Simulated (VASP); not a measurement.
# K2S: energy against strain

K2S (antifluorite, Fm-3m, 32.885 Å³/atom and stress up to 0.07 GPa in the relaxed cell, cube axes along x, y and z) under a strain ε along a cube axis (axis z), the other axes held. PBEsol in VASP (plane waves, PAW), 480 eV, 8×8×8 Γ-centred mesh, Gaussian smearing 0.05 eV; ions are relaxed, or left where forces stay under 0.02 eV/Å, within the symmetry of each cell.

Here s stands for strain and y for E less E0.

```csv
strain (%),E less E0 (meV/atom)
-1.50,1.15
-1.00,0.58
-0.50,0.19
0.00,0.00
0.50,-0.01
1.00,0.17
1.50,0.53
3.00,?
```

The 7 complete rows are fitted with a parabola, y against s. Least squares gives y = -0.001 - 0.2057·s + 0.3743·s². Residuals (row less fit): 0.000, 0.001, -0.005, 0.001, 0.000, 0.002, -0.003; standard error 0.003 (degrees of freedom: 4). Twice the quadratic coefficient over the volume, 2 × 0.3743 meV × 10⁴ × 0.1602 / 32.885 Å³, is the elastic constant C11 = 36.5 ± 0.1 GPa (± standard error of the fit, which holds the terms cut off).

Problem. Estimate the missing y (s = 3.00); what did the run itself give?

Solution. y = -0.001 - 0.2057 × 3.0 + 0.3743 × 3.0² = 2.751 meV/atom. The calculation gives 2.69 meV/atom, 0.061 meV/atom below the prediction (2.3 % of the range of y in the table). The row lies outside the fitted rows, so this is an extrapolation. The scatter of the fitted rows lies at the last printed digit.

A polynomial of degree 3 through the 12 other runs of the series gives 2.69 there, so most of the miss is curvature that the fit leaves out. Rows are the converged runs of the series near zero and its far end, less any whose ions stayed unrelaxed beside relaxed ones; series whose fitted rows scatter by over a few per cent of the range, as at a crossing or softening among them, aren't shown in this form. Most that stay on the fit to the last digits aren't either.
